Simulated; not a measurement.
A computed series for Ni2Si: magnetic orders

The parent structure is Ni$_{2}$Si (space group P6_3/mmc, No. 194; a = 3.8686 Å, c = 4.9167 Å; non-magnetic).

Each order is relaxed in cell and atoms; arrows give the starting signs on the magnetic atoms.

Method: DFT with PBEsol, PAW potentials and a 420 eV plane-wave cutoff, no spin-orbit coupling.

Notes on the quantities. space group: of the atoms, moments ignored.

```csv
variant,space group,shortest interatomic distance
base,P6_3/mmc (No. 194),4.221 bohr
non-magnetic,P6_3/mmc (No. 194),4.221 bohr
"↑↓↑↓ start, q = (0, 0, 0), 6 atoms",P6_3/mmc (No. 194),4.221 bohr
"↑↓↓↑↑↓↓↑ start, q = (0, 1/2, 0), 12 atoms",P6_3/mmc (No. 194),4.220 bohr
"↑↑↑↓↑↓↓↓ start, q = (0, 0, 1/2), 12 atoms",P6_3/mmc (No. 194),4.221 bohr
"↑↑↓↓ start, q = (0, 0, 0), 6 atoms",P6_3/mmc (No. 194),4.221 bohr
"↑↓↑↓↑↓↓↑ start, q = (0, 1/2, 0), 12 atoms",P6_3/mmc (No. 194),4.221 bohr
```

Whether these cells are dynamically stable was not tested. The starting moments died away in every magnetic start, so all rows describe the same non-magnetic state, and the tiny difference in distance is left over from the relaxation; another magnetic solution may exist. All final runs are without spin polarisation.
